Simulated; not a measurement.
The reference is La3Ni2O7 (space group I4/mmm, No. 139; a = 3.7916 Å, c = 20.0148 Å; non-magnetic; the untilted bilayer Ruddlesden–Popper structure, reported under high pressure and relaxed here at zero pressure; at ambient pressure the real compound is orthorhombic with tilted octahedra).

Structures relaxed with Kohn–Sham DFT with the PBEsol functional, run with PAW and 420 eV plane waves, no spin-orbit coupling.

Base:

Simulated powder pattern, Cu Kα1, λ = 1.54056 Å (kinematic, ideal powder, no thermal factors, no anomalous dispersion; the 14 strongest lines at most, above 2 %, up to 2θ = 90°):

```json
[
 {"2θ (°)": "23.87", "I/Imax (%)": "16", "hkl": "(101)"},
 {"2θ (°)": "26.70", "I/Imax (%)": "12", "hkl": "(006)"},
 {"2θ (°)": "32.50", "I/Imax (%)": "100", "hkl": "(105)"},
 {"2θ (°)": "33.39", "I/Imax (%)": "70", "hkl": "(110)"},
 {"2θ (°)": "39.44", "I/Imax (%)": "14", "hkl": "(107)"},
 {"2θ (°)": "43.26", "I/Imax (%)": "29", "hkl": "(116)"},
 {"2θ (°)": "45.27", "I/Imax (%)": "9.8", "hkl": "(0 0 10)"},
 {"2θ (°)": "47.95", "I/Imax (%)": "38", "hkl": "(200)"},
 {"2θ (°)": "57.41", "I/Imax (%)": "9.9", "hkl": "(1 1 10)"},
 {"2θ (°)": "59.12", "I/Imax (%)": "36", "hkl": "(215)"},
 {"2θ (°)": "68.06", "I/Imax (%)": "10", "hkl": "(2 0 10)"},
 {"2θ (°)": "70.14", "I/Imax (%)": "11", "hkl": "(220)"},
 {"2θ (°)": "79.95", "I/Imax (%)": "11", "hkl": "(310)"},
 {"2θ (°)": "86.48", "I/Imax (%)": "8.2", "hkl": "(1 0 17)"}
]
```

Modification: the cell is scaled by 1.0036 in all directions; the atoms relax in the strained cell.

Q: Where do the lines fall after the change?

A: 
Simulated powder pattern, Cu Kα1, λ = 1.54056 Å (kinematic, ideal powder, no thermal factors, no anomalous dispersion; the 14 strongest lines at most, above 2 %, up to 2θ = 90°):

```csv
2θ (°),I/Imax (%),hkl
23.78,16,(101)
26.60,12,(006)
32.38,100,(105)
33.27,70,(110)
39.29,14,(107)
43.10,29,(116)
45.10,9.8,(0 0 10)
47.76,38,(200)
57.18,9.8,(1 1 10)
58.89,36,(215)
67.78,10,(2 0 10)
69.86,11,(220)
79.60,11,(310)
86.10,8.2,(1 0 17)
```

The indices refer to the base's conventional cell; one index is shown for lines that coincide.

No phonon test of stability was made. Seeded moments were not kept for the base. No Hubbard U is applied and the magnetic state is the run's own (La3Ni2O7 not spin-polarised; La3Ni2O7 non-magnetic); small cells can't hold the antiferromagnetic order that many such compounds have, so gaps and moments can be off. The final runs are not spin-polarised. An odd electron count without spin: La3Ni2O7.
